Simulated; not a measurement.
Structures of equal composition on the (100) surface of germanium: 1 pair of surface atoms bonded, C on one of 2 surface atoms, Cl on every dangling bond; 1 pair of surface atoms bonded, C on one of 2 atoms under the surface, Cl on every dangling bond. The slabs share one bottom face, and each structure is named by its start. These are constructed structures in small cells; real faces may alloy, dewet or reconstruct in larger ones, and not all known structures of the face are among them. Slabs of about 17 Å, Fermi-Dirac smearing of 0.025 eV. Bottom of the slabs: built like the top, H on every dangling bond, free. Relaxed from the named starts with such symmetry as they have, on meshes of like density; energies extrapolated to zero smearing; spin only where a row says so; no spin-orbit coupling, no U. Brackets mark spin-polarised runs, whose order is one that fits the cell. Where a second, spin-polarised start was run, the lower counts.

All values below come from PBE (plane waves to 420 eV, PAW).

Question: Order them by energy per 1x1 cell (lowest first) at the level PBE.

Answer: 1 pair of surface atoms bonded, C on one of 2 atoms under the surface, Cl on every dangling bond (0.000 eV (like top atoms buckled by 1.0 Å), a gap of only 0.03 eV on the mesh), 1 pair of surface atoms bonded, C on one of 2 surface atoms, Cl on every dangling bond (0.279 eV)
